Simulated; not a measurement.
A junction of AlP and GaP (zinc blende or diamond type) with the (001) plane, the lattice of GaAs, plain interfaces has a valence offset of +0.49 eV and a conduction offset of +0.30 eV (GaP less AlP; cell of 6/6 layers).

Plane-wave PAW runs of the program at 420 eV without spin–orbit coupling: superlattices relaxed at PBE give the line-up of the potential, and HSE06 the edges of the strained bulks, on coarser meshes and at the points of PBE's edges. Conduction edges are the lowest valleys, and lattices are PBE's, which mostly lie over measured ones. Materials are held in the type named, stable or not, and perovskites are cubic and untilted by symmetry.

The pair is picked from cases where an offset moves by 0.05 eV or more; larger jumps than 0.2 eV per 1 % of strain, or 0.6 eV, are left out as doubtful line-ups.

**Question.** How do they change on going to the (110) plane (cell of 7/7 layers)?

**Answer.** The valence offset moves by -0.06 eV to +0.43 eV, and the conduction offset moves by -0.36 eV to -0.06 eV; the alignment goes from staggered or broken to straddling.
